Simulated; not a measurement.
The reference is SrO in the rock salt structure (space group Fm-3m, No. 225; a = 5.1949 Å). Axes: x, y, z lie along the cube axes.

Level of theory: PBE, no spin-orbit coupling.

Perturbation: uniaxial strain ε_zz = −1.00 %, all other strain components held at zero; the atoms relax in the strained cell.

Problem. Predict the stress tensor and what it implies for the stiffness.

Solution. Stress of the strained cell less that of the base (GPa, compression positive):
```
   0.48    0.00    0.00
   0.00    0.48    0.00
   0.00    0.00    1.71
```

Then −Δσ_ii/ε with ε = -0.0100 gives relaxed-ion elastic constants: C33 ≈ 171 GPa, C13 ≈ 48 GPa and C23 ≈ 48 GPa.

Whether these cells are dynamically stable was not tested.
